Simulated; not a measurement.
The reference is PbI$_{2}$ in the CdI2 type structure (space group P-3m1, No. 164; a = 4.559 Å, c = 6.973 Å). Axes: x lies along a and z along c of the hexagonal cell.

The change: the symmetric strain tensor [0.0107 -0.0006 0.0159; -0.0006 0.0149 -0.0072; 0.0159 -0.0072 -0.0188], atoms relaxed at fixed cell.

Levels (PAW, earlier PAW set): PBE-D3(BJ) (420 eV, without spin-orbit coupling); r2SCAN (500 eV, spin-orbit coupling left out).

The geometry is relaxed with PBE-D3(BJ).

| Quantity | Result |
|---|---|
| PBE-D3(BJ) width of the top valence band | 0.87 eV |
| PBE-D3(BJ) band gap | 2.15 eV |
| PBE-D3(BJ) gap character | direct at X |

Problem. Predict the width of the top valence band, band gap and gap character from r2SCAN.

Solution. The width of the top valence band grows by 0.03 eV to 0.90 eV; the band gap increases by 0.38 eV (2.15 eV → 2.53 eV); the gap character remains direct at X.

Single points use the geometry relaxed with PBE-D3(BJ). Spin-orbit coupling, missing from the scalar runs, can matter with I and Pb. Whether these cells are dynamically stable was not tested. Labels are those of the standard path for the cell's own space group.
